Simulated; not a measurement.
Functionals compared on F on the 1x1 (001) surface of C54 TiSi2 (cut with top plane 2 Si + Ti), one in a 1x1 cell, started at the site 'hollow Si-Si-Ti #2', in the program (plane waves, PAW). The structure was relaxed with PBE; the other rows are single points on it, each with its references at the same level. Cutoff 420 eV (500 eV for r2SCAN).

Host crystal: C54 TiSi2, a metal or without a clear band gap (PBE).

Slab: 13 atoms, 6.4 Å thick at the start under the adsorbate (thin: gaps and levels are the slab's own); k 8x8x1, smearing 0.1 eV, dipole-corrected; 6 atoms held, the rest relaxed; no symmetry held; no spin, no spin-orbit, no U, no dispersion correction. At the end it is bonded to Ti. In PBE it is, or lies within 0.03 eV of, the lowest of the starts that converged. These notes are the PBE run's. Adsorption energies are against ½ F2(g). A negative adsorption energy means that the adsorbate is more stable on the surface than in its reference.

| functional | adsorption energy (eV) | work function of the top face (eV) | change of the work function (eV) | rough cost of the single point |
|---|---|---|---|---|
| PBE | -4.41 | 5.98 | 2.27 | – |
| RPBE | … | … | … | very roughly 70 core-seconds |
| r2SCAN | -4.69 | 6.09 | 2.40 | about 110 core-seconds (a rough figure) |

Q: Some entries are withheld; supply them.

A: 
- RPBE, adsorption energy (eV): -4.28
- RPBE, work function of the top face (eV): 5.88
- RPBE, change of the work function (eV): 2.30

The program is a first-principles code.
